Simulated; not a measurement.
**A computed series for SiO2: pressure series**

Consider SiO$_{2}$ in the rutile structure (space group P4_2/mnm, No. 136; a = 4.2359 Å, c = 2.6899 Å).

Cell and atoms are relaxed at each pressure within the rutile symmetry.

Calculations: PBE, without spin-orbit coupling, earlier PAW set.

| case | band gap | density |
|---|---|---|
| base | 5.05 eV | 4.13 g/cm³ |
| pressure −2 GPa | 4.94 eV | 4.10 g/cm³ |
| pressure −1 GPa | ___ | ___ |
| pressure 3 GPa | 5.21 eV | 4.18 g/cm³ |
| pressure 7 GPa | 5.42 eV | 4.24 g/cm³ |
| pressure 15 GPa | 5.82 eV | 4.35 g/cm³ |
| pressure 30 GPa | 6.50 eV | 4.53 g/cm³ |
| pressure 50 GPa | 6.90 eV | 4.73 g/cm³ |
| pressure 75 GPa | 6.98 eV | 4.96 g/cm³ |
| pressure 100 GPa | 7.03 eV | 5.17 g/cm³ |

Problem. Complete the table.

Solution. 
- pressure −1 GPa, band gap: 5.00 eV
- pressure −1 GPa, density: 4.12 g/cm³

Load acts through the strain it causes; cell and atoms are relaxed under it. No phonon test of stability was made. Competing high-pressure phases were not computed; at the highest pressures here, real SiO$_{2}$ leaves the rutile structure for the orthorhombic CaCl$_{2}$ type, so those rows describe a rutile cell held by symmetry.
